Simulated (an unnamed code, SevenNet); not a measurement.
## Enthalpy of formation of ScCl3 (R-3, No. 148) at several levels of theory

No measured value is used here.

```tsv
level (code)	value (eV/atom)
SevenNet-l3i5 (SevenNet)	-2.171
LDA (unnamed code)	-2.359
PBE (unnamed code)	-2.179
PBE-D3(BJ) (unnamed code)	-2.266
r²SCAN-D4 (unnamed code)	-2.509
```

SevenNet-l3i5: a reference is a gas molecule, outside the model's training data. Each level is taken at its own relaxed cell. The unnamed code's density-functional and Hartree–Fock values are scalar-relativistic unless marked +SOC, with PAW data made under PBE.

Machine-learned potentials (SevenNet-l3i5) are trained on DFT data, which may include these solids.

The unnamed code is a program for electronic structure.
